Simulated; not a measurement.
How far PBE and r2SCAN part for Cu3Au, Cu on a Au site (antisite)

Take a 16-atom supercell of Cu3Au in the Cu3Au type structure (space group Pm-3m, No. 221; a = 3.7805 Å) at its relaxed geometry as the base.

(Cell as relaxed with PBE.)

Levels (PAW): PBE (420 eV, no spin-orbit coupling); r2SCAN (500 eV, without spin-orbit coupling).

Each level relaxes its own structure.

Modification: one Au atom is replaced by Cu, atoms relaxed at fixed cell, starting from a slightly rattled geometry.

| quantity | PBE | r2SCAN |
|---|---|---|
| pressure | -3.6 GPa | -4.4 GPa |
| largest displacement of a host atom from its site in the perfect cell | 0.05 Å | 0.05 Å |

PBE's pressure lies 0.73 GPa above r2SCAN's; the two agree on the largest displacement of a host atom from its site in the perfect cell. Neither level is exact; r2SCAN is the comparison here, not a measurement.

The cell is small, so the values are those of an ordered compound at a high defect concentration; dilute-limit values will differ. The final runs are not spin-polarised.
